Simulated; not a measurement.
**A computed series for Au: point defects**

The reference is an 8-atom supercell of Au in the fcc (Cu type) structure (space group Fm-3m, No. 225; a = 4.1240 Å) at its relaxed geometry.

One neutral defect a cell, atoms relaxed at fixed cell.

Computed with r2SCAN, spin-orbit coupling left out, earlier PAW set.

| case | pressure | largest displacement of a host atom from its site in the perfect cell |
|---|---|---|
| perfect supercell | 0.0 GPa | – |
| H interstitial (started 2.06 Å from the nearest host atom) | ? | ? |
| W on a Au site, symmetric start | -2.2 GPa | 0.00 Å |
| Au vacancy, symmetric start | -6.2 GPa | 0.00 Å |
| Rh on a Au site, symmetric start | -4.5 GPa | 0.00 Å |
| Li interstitial (started 1.75 Å from the nearest host atom) | ? | ? |

Question: Some entries are withheld; estimate them.

Answer: 
- H interstitial (started 2.06 Å from the nearest host atom), pressure: 5.9 GPa
- H interstitial (started 2.06 Å from the nearest host atom), largest displacement of a host atom from its site in the perfect cell: 0.07 Å
- Li interstitial (started 1.75 Å from the nearest host atom), pressure: 16.1 GPa
- Li interstitial (started 1.75 Å from the nearest host atom), largest displacement of a host atom from its site in the perfect cell: 0.11 Å

In so small a cell the defect repeats every few ångströms: this is an ordered compound, not a dilute defect. Defects with a symmetric start kept the site's symmetry and may sit on a saddle; the others started slightly shaken. All final runs are without spin polarisation.
